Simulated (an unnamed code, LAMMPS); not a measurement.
Σ99 (557) [1-10] symmetric tilt, annealed from start 2, in Al (fcc). Cell 28.43 × 17.15 × 26.55 Å, Al768, 768 atoms. Prepared with LAMMPS with Mendelev's EAM (Al_mm.eam.fs): 40 ps at 600 K, cooling over 40 ps and minimisation with the cell free along the normal, at the potential's lattice parameter; then scaled to the PBE one. 

Basis: localised support functions (accuracy medium) on a full density matrix. k-points: zone centre alone; occupations: Fermi-Dirac, 0.10 eV; spin polarisation not allowed. Scalar-relativistic, no spin-orbit coupling.

Give the bonding at the level PBE, support functions at accuracy medium on the grid of 420 eV run with the unnamed code.


- coordination (neighbours within 3.349 Å): 6.2 % 10-fold, 12.5 % 11-fold, 81.2 % 12-fold
- Al-Al bonds, mean ± spread: 2.869 ± 0.084 Å
- pressure: -0.07 GPa
